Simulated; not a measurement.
Defect migration in Li2Se (Fm-3m): interstitial Li, charge state +1. These are PBE, PAW (plane waves to 420 eV) values and carry that method's errors.

Cell of 96 host sites held at the relaxed PBE lattice; the Γ point alone; Fermi-Dirac width 0.01 eV, spin-restricted; finite-size errors left in. Static, classical nuclei. The charge state is imposed; whether it is stable for some Fermi level was not computed. Sites that were not tried may lie lower.

One image of a converged migration path:

```xyz
97
Lattice="12.0113 0.0000 0.0000 0.0000 12.0113 0.0000 0.0000 0.0000 12.0113" Properties=species:S:1:pos:R:3 pbc="T T T"
Li     1.5228     1.4853     4.5167
Li     1.5783     1.4633    10.4453
Li     1.4965     7.5105     4.5071
Li     1.4989     7.5077    10.5041
Li     7.4879     1.4964     4.5201
Li     7.4983     1.5038    10.5018
Li     7.4843     7.5155     4.5178
Li     7.4849     7.5075    10.4975
Li     1.5212     4.5186     4.5130
Li     1.5378     4.5457    10.4683
Li     1.5013    10.5038     4.5105
Li     1.5209    10.5016    10.4963
Li     7.4861     4.5110     4.5117
Li     7.5099     4.5155    10.4994
Li     7.4876    10.4805     4.5342
Li     7.4864    10.5029    10.5034
Se     0.0130     0.0769     0.0119
Se    -0.0051     0.0124     6.0083
Se    -0.0170     5.9251     0.0133
Se    -0.0064     5.9919     6.0020
Se     6.0291     0.0117     0.0036
Se     5.9968     0.0007     6.0098
Se     6.0026     5.9972    -0.0047
Se     5.9907     6.0068     6.0074
Li     1.5796     4.5699     1.5395
Li     1.4988     4.5107     7.5067
Li     1.5226    10.4982     1.5177
Li     1.4964    10.5075     7.5041
Li     7.4988     4.5132     1.4995
Li     7.4849     4.5170     7.5069
Li     7.4881    10.4943     1.5066
Li     7.4846    10.4974     7.4996
Li     1.6846     1.4506     1.5522
Li     1.5030     1.4962     7.5044
Li     1.5030     7.5102     1.5071
Li     1.4936     7.5121     7.5025
Li     7.6136     1.4905     1.5127
Li     7.4839     1.5013     7.5059
Li     7.4837     7.5090     1.5019
Li     7.4872     7.5143     7.5004
Se     0.0130     2.9917     2.9255
Se    -0.0169     2.9902     9.0889
Se    -0.0050     9.0059     2.9913
Se    -0.0064     9.0125     9.0225
Se     6.0291     2.9995     2.9917
Se     6.0027     3.0081     9.0175
Se     5.9968     9.0050     3.0027
Se     5.9907     9.0073     9.0078
Li     4.5784     1.4926     1.5106
Li     4.5017     1.5034     7.5025
Li     4.5018     7.5120     1.5000
Li     4.4934     7.5132     7.5014
Li    11.7806     2.8420     0.1676
Li    10.4911     1.4949     7.5159
Li    10.4909     7.4979     1.5085
Li    10.5009     7.5117     7.5028
Li     4.5224     4.5132     1.5108
Li     4.4960     4.5112     7.5024
Li     4.5160    10.5050     1.4981
Li     4.4989    10.5046     7.5003
Li    10.4061     4.5937     1.5915
Li    10.4938     4.5169     7.5069
Li    10.4604    10.4132     1.5027
Li    10.4992    10.5014     7.5028
Se     3.0330    -0.0169     3.0203
Se     3.0114    -0.0072     8.9996
Se     3.0117     6.0150     3.0107
Se     2.9943     6.0120     9.0025
Se     8.9918    -0.0611     3.0643
Se     8.9798    -0.0226     8.9883
Se     8.9792     6.0269     3.0266
Se     8.9898     6.0226     8.9918
Li     4.5111     4.5054     4.5049
Li     4.5079     4.5196    10.4952
Li     4.5095    10.4994     4.5154
Li     4.5108    10.5096    10.5091
Li    10.4817     4.5225     4.5226
Li    10.4407     4.5746    10.4399
Li    10.5073    10.4824     4.5319
Li    10.4824    10.4928    10.4931
Li     4.5163     1.5051     4.5099
Li     4.5220     1.4926    10.5013
Li     4.4990     7.5144     4.5101
Li     4.4961     7.5121    10.5035
Li    10.4596     1.4998     4.6011
Li    10.4072     1.4128    10.4208
Li    10.4993     7.5123     4.5134
Li    10.4937     7.5080    10.4976
Se     2.9589     3.0047    -0.0014
Se     2.9899     3.0042     6.0047
Se     2.9901     9.0097    -0.0009
Se     2.9879     9.0093     6.0054
Se     9.1138     2.9973     0.0064
Se     9.0010     3.0128     6.0191
Se     9.0008     8.9952    -0.0097
Se     9.0029     8.9984     6.0165
Li    -1.2861     1.1354     1.8670
```
Cell charge +1.

Problem. Which atoms (counted from 1) feel the largest forces?

Solution. 
```
atom  element     Fx     Fy  Fz (eV/Å)
----  -------  -----  -----  ---------
97         Li  -0.21   0.17      -0.17
53         Li   0.12   0.09      -0.10
33         Li  -0.03  -0.02       0.02
```
